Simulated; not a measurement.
**(Ga,Al)2O3: Al₃GaO₆**

A 80-atom cell of (Ga,Al)2O3 started in the beta-gallia structure, site fractions Ga 0.250, Al 0.750, short-range order 0.00 among the nearest mixed sites of the first mixed sublattice (0 is random, a negative value favours unlike neighbours), space group P1 at the end.

The mixing enthalpy is taken against the end members in the beta-gallia type (which need not be the stable form of Al2O3), relaxed in the same cell and mesh.

Method: PBE (plane waves to 420 eV, PAW). Scalar-relativistic, without spin–orbit coupling; PBE gaps are too small against experiment. Its k-point mesh 4×2×2, Fermi–Dirac width 0.01 eV.

- volume per atom = 9.98 Å³
- Al–O bonds (within 1.22 times the sum of covalent radii) = 1.879 Å on average, from 1.766 to 2.062 (118)
- Ga–O bonds (within 1.22 times the sum of covalent radii) = 1.969 Å on average, from 1.842 to 2.121 (42)
- mixing enthalpy per site of the mixed sublattice = 18 meV
- departure of the mean lattice parameter from Vegard's line = under 0.15 %, inside the noise of the relaxations
- PBE gap over the mesh and listed points off it = 3.60 eV

```
CELL_PARAMETERS angstrom
      0.00055    -5.95610    -0.00048
     11.71648    -0.00132    -2.89621
      0.00354     0.00092    11.44256
ATOMIC_POSITIONS crystal
  Al 0.00132 0.09135 0.40002
  Al 0.99806 0.08828 0.89561
  Al 0.49849 0.09358 0.40048
  Al 0.50170 0.08735 0.89460
  Al 0.25196 0.59355 0.40068
  Al 0.25009 0.58552 0.89309
  Ga 0.74750 0.59049 0.40155
  Al 0.74981 0.58612 0.89329
  Al 0.99933 0.91064 0.10137
  Ga 0.00091 0.91157 0.60457
  Al 0.50093 0.91083 0.10092
  Al 0.49861 0.91047 0.60429
  Al 0.25090 0.40765 0.10030
  Ga 0.25167 0.41078 0.60244
  Al 0.74968 0.40571 0.09988
  Al 0.74865 0.41055 0.60371
  Ga 0.00058 0.65618 0.15585
  Al 0.00130 0.65957 0.66064
  Ga 0.49957 0.65600 0.15520
  Al 0.49896 0.66097 0.66154
  Ga 0.25049 0.15605 0.15367
  Al 0.25076 0.15907 0.65917
  Al 0.74901 0.15569 0.15859
  Al 0.74909 0.15938 0.65832
  Ga 0.99878 0.34134 0.34234
  Al 0.99983 0.34046 0.84201
  Al 0.50130 0.34036 0.33887
  Al 0.50011 0.34047 0.84258
  Al 0.25160 0.84475 0.33981
  Al 0.24982 0.84300 0.84427
  Ga 0.74802 0.84577 0.34370
  Al 0.75039 0.84186 0.84386
  O  0.98914 0.15948 0.05075
  O  0.00097 0.15988 0.55615
  O  0.51064 0.15733 0.04985
  O  0.49889 0.16221 0.55647
  O  0.24974 0.65818 0.04707
  O  0.25064 0.66025 0.55717
  O  0.75035 0.66069 0.04689
  O  0.74971 0.66728 0.56164
  O  0.00932 0.83805 0.44373
  O  0.99988 0.84163 0.94631
  O  0.48991 0.84123 0.44889
  O  0.50028 0.84203 0.94544
  O  0.25897 0.33178 0.44303
  O  0.24968 0.33900 0.94497
  O  0.74060 0.34139 0.44839
  O  0.75042 0.34014 0.94359
  O  0.99154 0.16972 0.28263
  O  0.99832 0.17336 0.78404
  O  0.50857 0.17335 0.28454
  O  0.50172 0.17439 0.78492
  O  0.25207 0.67589 0.28736
  O  0.25072 0.67340 0.78475
  O  0.74873 0.67393 0.28139
  O  0.74919 0.67487 0.78587
  O  0.00852 0.83047 0.21576
  O  0.00200 0.82475 0.72194
  O  0.49212 0.83103 0.21612
  O  0.49763 0.82715 0.71786
  O  0.25825 0.32646 0.21440
  O  0.24963 0.32424 0.72039
  O  0.74259 0.32425 0.21395
  O  0.75044 0.32593 0.71548
  O  0.99934 0.48773 0.12691
  O  0.99162 0.49828 0.62850
  O  0.50120 0.48862 0.12547
  O  0.50870 0.49999 0.63118
  O  0.25012 0.99113 0.12577
  O  0.25873 0.99966 0.63282
  O  0.75004 0.99360 0.12838
  O  0.74098 0.99811 0.62927
  O  0.00942 0.50708 0.37325
  O  0.99991 0.50277 0.86861
  O  0.48981 0.50234 0.37183
  O  0.50004 0.50256 0.86930
  O  0.25087 0.00833 0.37309
  O  0.24923 0.00575 0.87223
  O  0.74901 0.01176 0.37602
  O  0.75065 0.00317 0.86846
```
